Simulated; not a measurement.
## Effect of tensor shear ε_xy = +1.71 % on BP

Consider BP in the zinc blende structure (space group F-43m, No. 216; a = 4.5202 Å). Axes: x, y, z lie along the cube axes.

Perturbation: a pure shear with ε_xy = ε_yx = 0.0171; the atoms relax in the strained cell.

All numbers come from PBEsol, PAW, 420 eV (without spin-orbit coupling). Γ-centred 13×13×13 mesh, Fermi–Dirac width 0.05 eV.

```json
[
 {"quantity": "volume per atom", "base": "11.54 Å³", "changed": "11.54 Å³", "shift": "0.00 Å³"},
 {"quantity": "space group", "base": "F-43m (No. 216)", "changed": "Imm2 (No. 44)", "shift": "–"},
 {"quantity": "shortest interatomic distance", "base": "1.957 Å", "changed": "1.943 Å", "shift": "-0.014 Å"},
 {"quantity": "energy relative to the base (free energy F)", "base": "0 meV/atom", "changed": "+7.9 meV/atom", "shift": "+7.9 meV/atom"},
 {"quantity": "pressure (mean of the normal stresses, compression positive)", "base": "-0.01 GPa", "changed": "0.13 GPa", "shift": "+0.134 GPa"},
 {"quantity": "band gap", "base": "1.11 eV", "changed": "0.80 eV", "shift": "-0.31 eV"},
 {"quantity": "gap character", "base": "–", "changed": "indirect, Γ → X", "shift": "–"},
 {"quantity": "smallest direct gap", "base": "3.38 eV", "changed": "2.94 eV", "shift": "-0.44 eV"},
 {"quantity": "valence-band top at Γ (three highest levels, from the VBM)", "base": "0.00, 0.00, 0.00 eV", "changed": "0.00, -0.18, -0.31 eV", "shift": "–"},
 {"quantity": "stress (xx, yy, zz, yz, xz, xy; compression positive)", "base": "–", "changed": "(0.21, 0.21, -0.04, 0.00, 0.00, -6.42) GPa", "shift": "–"}
]
```

No phonon test of stability was made. Labels are those of the standard path for the cell's own space group.
